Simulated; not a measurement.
Cell of Y-slab on PtSe2 (a run towards one local minimum of the spacing) (PtSe2 octahedral (1T); facing atoms over hollows or bridges; layers strained to one cell), atoms relaxed in a fixed cell:

```
CELL_PARAMETERS angstrom
      3.70673     0.00000     0.00000
     -1.85337     3.21013     0.00000
      0.00000     0.00000    31.95000
ATOMIC_POSITIONS crystal
  Se 0.66667 0.33333 0.29568
  Pt 0.00000 0.00000 0.33697
  Se 0.33333 0.66667 0.38311
  Y  0.00000 0.00000 0.44208
  Y  0.66667 0.33333 0.53244
  Y  0.00000 0.00000 0.61931
  Y  0.66667 0.33333 0.70404
```

All values below come from PBE+D3(BJ) (plane waves to 420 eV, PAW). Scalar-relativistic, without spin–orbit coupling. Its k-point mesh 15×15×1, Fermi–Dirac width 0.05 eV. A dipole correction is on.

Question: Give the plane-averaged electrostatic potential energy of an electron along the normal (the smooth PAW potential), about its mean over the cell, from 5 Å under the lowest atom to 5 Å over the highest.

Answer: (z (Å), V (eV)): (4.585, 5.55); (4.881, 5.55); (5.029, 5.55); (5.325, 5.55); (5.621, 5.55); (5.917, 5.55); (6.065, 5.54); (6.360, 5.54); (6.656, 5.53); (6.952, 5.51); (7.100, 5.50); (7.396, 5.43); (7.692, 5.28); (7.840, 5.14); (8.135, 4.59); (8.431, 3.25); (8.727, 0.20); (8.875, -1.13); (9.171, -2.53); (9.467, -3.33); (9.762, -4.44); (9.910, -5.61); (10.206, -8.93); (10.502, -11.42); (10.798, -12.38); (10.946, -11.74); (11.242, -8.63); (11.537, -5.70); (11.685, -4.68); (11.981, -3.72); (12.277, -3.44); (12.573, -3.46); (12.721, -3.45); (13.017, -2.82); (13.312, -3.63); (13.608, -7.67); (13.756, -9.59); (14.052, -11.66); (14.348, -10.78); (14.496, -9.25); (14.792, -4.65); (15.088, -0.35); (15.383, 1.53); (15.531, 1.82); (15.827, 1.24); (16.123, -1.23); (16.419, -5.95); (16.567, -8.28); (16.863, -11.24); (17.158, -11.24); (17.454, -8.28); (17.602, -5.97); (17.898, -1.33); (18.194, 0.97); (18.342, 1.34); (18.637, 0.84); (18.933, -1.73); (19.229, -6.41); (19.377, -8.59); (19.673, -11.15); (19.969, -10.76); (20.265, -7.54); (20.413, -5.18); (20.708, -0.79); (21.004, 1.09); (21.152, 1.26); (21.448, 0.23); (21.744, -3.34); (22.040, -8.23); (22.188, -10.16); (22.483, -11.96); (22.779, -10.75); (23.075, -6.90); (23.223, -4.50); (23.519, -0.66); (23.815, 1.29); (24.110, 2.44); (24.258, 2.84); (24.554, 3.37); (24.850, 3.68); (24.998, 3.78); (25.294, 3.91); (25.590, 3.99); (25.885, 4.03); (26.033, 4.04); (26.329, 4.06); (26.625, 4.06); (26.921, 4.07); (27.069, 4.07); (27.365, 4.07)
